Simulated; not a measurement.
The cell is built on a prototype and need not be the phase stable at ambient conditions.

By r2SCAN, the system below comes out a metal.

The ballistic (Sharvin) conductance counts the channels at the Fermi level: G/A = (e²/h) × channels of both spins per area.

```xyz
3
Lattice="3.0380 0.0000 0.0000 -1.5190 2.6310 0.0000 1.5190 0.8770 4.6671" Properties=species:S:1:pos:R:3 pbc="T T T"
Ta     0.0000     0.0000     0.0000
O      1.5190     2.6310     3.5540
O      1.5190     0.8770     1.1131
```

Space group of this cell: R-3m. The cell was relaxed by PBE-D3(BJ); by r2SCAN its mean pressure is -2.1 GPa.

The current flows along the normal of the first two printed cell vectors. No spin-orbit coupling; the value is a mean over 0.1 eV about the Fermi level.

Task: Estimate the ballistic conductance per area that r2SCAN returns for this system.

Result: 0.32 × 10¹⁵ S/m² for both spins.
